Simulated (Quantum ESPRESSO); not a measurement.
# Input and output of a self-consistent single point for HRh (Fm-3m, 2 atoms in the cell) (Quantum ESPRESSO)

Method: LDA (PZ), GBRV 1.5 ultrasoft (LDA) pseudopotentials (plane waves; Quantum ESPRESSO).

This input was run:

```fortran
&control
    calculation = 'scf',
    prefix = 'HRh',
    outdir = './work',
    pseudo_dir = './',
    tprnfor = .true.,
    tstress = .true.,
/
&system
    ibrav = 0,
    nat = 2,
    ntyp = 2,
    ecutwfc = 40,
    ecutrho = 320,
    occupations = 'smearing',
    smearing = 'gauss',
    degauss = 0.0073499,
    nspin = 2,
    starting_magnetization(2) = 0.067,
/
&electrons
    conv_thr = 1.0d-10,
    mixing_beta = 0.4,
/
ATOMIC_SPECIES
H      1.0080  h_lda_v1.4.uspp.F.UPF
Rh   102.9055  rh_lda_v1.4.uspp.F.UPF
CELL_PARAMETERS bohr
   0.000000000     3.822050456     3.822050456
   3.822050456     0.000000000     3.822050456
   3.822050456     3.822050456     0.000000000
ATOMIC_POSITIONS bohr
H     3.822050456    3.822050456    3.822050456
Rh    0.000000000    0.000000000    0.000000000
K_POINTS automatic
12 12 12  0 0 0
```

Output (repeated stretches shortened):

```
     Message from routine setup:
     using ibrav=0 with symmetry is DISCOURAGED, use correct ibrav instead
     G-vector sticks info
     --------------------
     sticks:   dense  smooth     PW     G-vecs:    dense   smooth      PW
     Sum         649     313    109                10849     3839     749

     bravais-lattice index     =            0
     lattice parameter (alat)  =       5.4052  a.u.
     unit-cell volume          =     111.6656 (a.u.)^3
     number of atoms/cell      =            2
     number of atomic types    =            2
     number of electrons       =        16.00
     number of Kohn-Sham states=           12
     kinetic-energy cutoff     =      40.0000  Ry
     charge density cutoff     =     320.0000  Ry
     scf convergence threshold =      1.0E-10
     mixing beta               =       0.4000
     number of iterations used =            8  plain     mixing
     Exchange-correlation=  SLA  PZ   NOGX NOGC
                           (   1   1   0   0   0   0   0)

     crystal axes: (cart. coord. in units of alat)
               a(1) = (   0.000000   0.707107   0.707107 )
               a(2) = (   0.707107   0.000000   0.707107 )
               a(3) = (   0.707107   0.707107   0.000000 )

     reciprocal axes: (cart. coord. in units 2 pi/alat)
               b(1) = ( -0.707107  0.707107  0.707107 )
               b(2) = (  0.707107 -0.707107  0.707107 )
               b(3) = (  0.707107  0.707107 -0.707107 )

     ./h_lda_v1.4.uspp.F.UPF
     Pseudo is Ultrasoft, Zval =  1.0
     Using radial grid of  615 points,  2 beta functions with:
     Q(r) pseudized with  8 coefficients,  rinner =    0.700

     ./rh_lda_v1.4.uspp.F.UPF
     Pseudo is Ultrasoft + core correction, Zval = 15.0
     Using radial grid of  969 points,  7 beta functions with:
     Q(r) pseudized with  8 coefficients,  rinner =    1.200   1.200   1.200
                                                       1.200   1.200

     atomic species   valence    mass     pseudopotential
     H                 1.00     1.00800     H ( 1.00)
     Rh               15.00   102.90550     Rh( 1.00)

     Starting magnetic structure
     atomic species   magnetization
     H               0.000
     Rh              0.067

     48 Sym. Ops., with inversion, found

   Cartesian axes

     site n.     atom                  positions (alat units)
         1        H      tau(   1) = (   0.7071068   0.7071068   0.7071068  )
         2        Rh     tau(   2) = (   0.0000000   0.0000000   0.0000000  )

     number of k points=    72  Gaussian smearing, width (Ry)=  0.0073
                       cart. coord. in units 2pi/alat
        k(    1) = (   0.0000000   0.0000000   0.0000000), wk =   0.0005787
        k(    2) = (   0.0589256   0.0589256  -0.0589256), wk =   0.0046296
        k(    3) = (   0.1178511   0.1178511  -0.1178511), wk =   0.0046296
   [... 69 lines left out ...]

     Dense  grid:    10849 G-vectors     FFT dimensions: (  32,  32,  32)

     Smooth grid:     3839 G-vectors     FFT dimensions: (  24,  24,  24)

     Initial potential from superposition of free atoms

     starting charge      15.4999, renormalised to      16.0000

     negative rho (up, down):  2.839E-02 2.481E-02

     Self-consistent Calculation

     iteration #  1     ecut=    40.00 Ry     beta= 0.40
     Davidson diagonalization with overlap
     ethr =  1.00E-02,  avg # of iterations =  3.0

     negative rho (up, down):  2.779E-02 2.662E-02

     total energy              =    -172.35154538 Ry
     estimated scf accuracy    <       0.59050561 Ry

     total magnetization       =     0.57 Bohr mag/cell
     absolute magnetization    =     0.58 Bohr mag/cell

     iteration #  2     ecut=    40.00 Ry     beta= 0.40
     Davidson diagonalization with overlap
     ethr =  3.69E-03,  avg # of iterations =  2.0

     negative rho (up, down):  2.704E-02 2.720E-02

     total energy              =    -172.49056599 Ry
     estimated scf accuracy    <       0.00861906 Ry

     total magnetization       =     0.57 Bohr mag/cell
     absolute magnetization    =     0.59 Bohr mag/cell

     iteration #  3     ecut=    40.00 Ry     beta= 0.40
     Davidson diagonalization with overlap
     ethr =  5.39E-05,  avg # of iterations =  2.2

     negative rho (up, down):  2.566E-02 2.833E-02

     total energy              =    -172.49267440 Ry
     estimated scf accuracy    <       0.00076941 Ry

     total magnetization       =     0.52 Bohr mag/cell
     absolute magnetization    =     0.54 Bohr mag/cell

   [... 8 blocks of this kind left out ...]

     iteration # 12     ecut=    40.00 Ry     beta= 0.40
     Davidson diagonalization with overlap
     ethr =  1.02E-11,  avg # of iterations =  1.6

     negative rho (up, down):  2.698E-02 2.698E-02

     total energy              =    -172.49361337 Ry
     estimated scf accuracy    <          4.4E-10 Ry

     total magnetization       =    -0.00 Bohr mag/cell
     absolute magnetization    =     0.00 Bohr mag/cell

     iteration # 13     ecut=    40.00 Ry     beta= 0.40
     Davidson diagonalization with overlap
     ethr =  2.73E-12,  avg # of iterations =  2.2

     negative rho (up, down):  2.698E-02 2.698E-02

     Magnetic moment per site  (integrated on atomic sphere of radius R)
     atom   1 (R=0.292)  charge=  1.2891  magn=  0.0000
     atom   2 (R=0.292)  charge= 10.8777  magn= -0.0000

     End of self-consistent calculation

     Number of k-points >= 100: set verbosity='high' to print the bands.

     the Fermi energy is    18.2441 ev

!    total energy              =    -172.49361339 Ry
     estimated scf accuracy    <          2.3E-12 Ry
     smearing contrib. (-TS)   =      -0.00090323 Ry
     internal energy E=F+TS    =    -172.49271016 Ry

     The total energy is F=E-TS. E is the sum of the following terms:
     one-electron contribution =     -29.94133108 Ry
     hartree contribution      =      27.81533324 Ry
     xc contribution           =     -30.53721142 Ry
     ewald contribution        =    -139.82950089 Ry

     total magnetization       =    -0.00 Bohr mag/cell
     absolute magnetization    =     0.00 Bohr mag/cell

     convergence has been achieved in  13 iterations

     negative rho (up, down):  2.698E-02 2.698E-02

     Forces acting on atoms (cartesian axes, Ry/au):

     atom    1 type  1   force =    -0.00000000   -0.00000000   -0.00000000
     atom    2 type  2   force =     0.00000000    0.00000000    0.00000000

     Total force =     0.000000     Total SCF correction =     0.000000

     negative rho (up, down):  2.698E-02 2.698E-02
          total   stress  (Ry/bohr**3)                   (kbar)     P=     -157.64
  -0.00107160   0.00000000   0.00000000         -157.64        0.00        0.00
   0.00000000  -0.00107160  -0.00000000            0.00     -157.64       -0.00
   0.00000000  -0.00000000  -0.00107160            0.00       -0.00     -157.64

   JOB DONE.
```

The run converged in 13 iterations.

The starting cell comes from a database of computed structures (which also holds hypothetical and non-ambient phases and stackings), without a prior relaxation at this level. Its lattice was rescaled by up to half a per cent. The starting moments vanished: the run ended non-magnetic. With a pressure of about -16 GPa the cell is away from its equilibrium volume at this level.
